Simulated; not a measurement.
**Voigt–Reuss–Hill shear modulus of CsCl-type CsBr at several levels of theory**

No measured value is used here.

| level (code) | value (GPa) | cell (Å³/atom) |
|---|---|---|
| LDA | 12.2 | 35.47 |
| PBE | 6.6 | 42.27 |
| r²SCAN | 9.3 | 40.39 |

Each level is taken at its own relaxed cell. Cutoffs differ between the levels. The program's density-functional and Hartree–Fock values are scalar-relativistic unless marked +SOC, with PAW data made under PBE.

The program is a code for electronic structure.
